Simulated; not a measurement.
# What Li interstitial (started 1.86 Å from the nearest host atom) does to C

The reference is an 8-atom supercell of C in the graphite type structure (space group P6_3/mmc, No. 194; a = 2.455 Å, c = 6.671 Å; layered, stacked along the Cartesian z axis) at its relaxed geometry.

It is then changed as follows: one Li atom is added in an open site, starting 1.86 Å from the nearest host atom, atoms relaxed at fixed cell, starting from a slightly rattled geometry.

Method: r2SCAN+rVV10 (PAW, spin-orbit coupling left out). k-mesh 6×10×4 (Γ-centred); smearing 0.05 eV (Fermi–Dirac).

| quantity | base | changed | shift |
|---|---|---|---|
| largest displacement of a host atom from its site in the perfect cell | – | 0.72 Å | – |
| final site of the added atom | – | 12 C at 2.29 Å | – |

The displacement is mostly a glide of whole carbon layers from AB to AA stacking, which puts Li between two facing hexagons; the C–C bonds stay near 1.42 Å. In so small a cell the defect repeats every few ångströms: this is an ordered compound, not a dilute defect. All final runs are without spin polarisation. The defect cell is not spin-polarised.
